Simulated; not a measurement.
Antifluorite K2O, treated with LDA (PAW).

Run with plane-wave cutoff 520 eV, 10×10×10 k mesh, Fermi–Dirac smearing 0.01 eV, scalar-relativistic PAW data made under PBE.

Response to compression and expansion:

```tsv
V (Å³/atom)	P (GPa)	direct gap at Γ (eV)	smallest gap on the k mesh (eV)
18.510	2.70	3.035	2.234
18.904	1.70	2.915	2.157
19.298	0.80	2.801	2.083
19.692	0.00	2.692	2.012
20.086	-0.72	2.589	1.944
20.480	-1.36	2.490	1.878
20.873	-1.94	2.395	1.816
```

The fundamental gap (2.01 eV at the equilibrium volume, with added k points) lies elsewhere than Γ–Γ.
